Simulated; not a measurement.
**MgTe, response to strain**

Consider MgTe in the zinc blende structure (space group F-43m, No. 216).

```
CELL_PARAMETERS angstrom
      0.00000     3.25469     3.25469
      3.25469     0.00000     3.25469
      3.25469     3.25469     0.00000
ATOMIC_POSITIONS crystal
  Mg 0.00000 0.00000 0.00000
  Te 0.25000 0.25000 0.25000
```

Cartesian axes are those of the cell as printed.

Strains are applied to the cell and any free atomic positions relax; under biaxial strain the out-of-plane vector relaxes too.

The values are results of an electronic-structure code, PBE, PAW, cutoff 420 eV, no spin-orbit coupling, not measurements.

Notes on the quantities. energy relative to the base: free energy F.

| biaxial strain, plane normal [001], relaxed out of plane (%) | energy relative to the base (meV/atom) |
|---|---|
| -3 | 7.3 |
| -2.5 | 5.0 |
| -2 | ? |
| -1.5 | 1.8 |
| -1 | 0.8 |
| -0.5 | 0.2 |
| 0 | 0.0 |

Question: Fit ΔE = Aε² + Bε³ (ε in %) to the rows shown and predict the withheld row.

Answer: Least squares on the printed values gives A = 0.776 and B = -0.011 meV/atom (largest residual 0.0 meV/atom); this predicts 3.2 meV/atom, and the run gives 3.2 meV/atom, in agreement.

Stability against distortions was not tested.
